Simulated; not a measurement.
Start from NaF in the rock salt structure (space group Fm-3m, No. 225).

```
CELL_PARAMETERS angstrom
      0.00000     2.35059     2.35059
      2.35059     0.00000     2.35059
      2.35059     2.35059     0.00000
ATOMIC_POSITIONS crystal
  Na 0.00000 0.00000 0.00000
  F  0.50000 0.50000 0.50000
```

Cartesian axes are those of the cell as printed.

Level of theory: PBE/PAW, without spin-orbit coupling.

Modification: the cell is scaled by 0.9700 in all directions; the atoms relax in the strained cell.

Question: Predict the stress tensor and what it implies for the stiffness.

Answer: Stress of the strained cell less that of the base (GPa, compression positive):
```
   5.04    0.00    0.00
   0.00    5.04    0.00
   0.00    0.00    5.04
```

Then B = −ΔP/(ΔV/V₀) with ΔV/V₀ = -0.0873 gives secant stiffness values (nonlinear terms included at this strain): B ≈ 58 GPa.

As a check, the harmonic strain energy −½ V₀ Δσ:ε is 18 meV/atom; the computed energy rise is 16 meV/atom.

Stability against distortions was not tested.
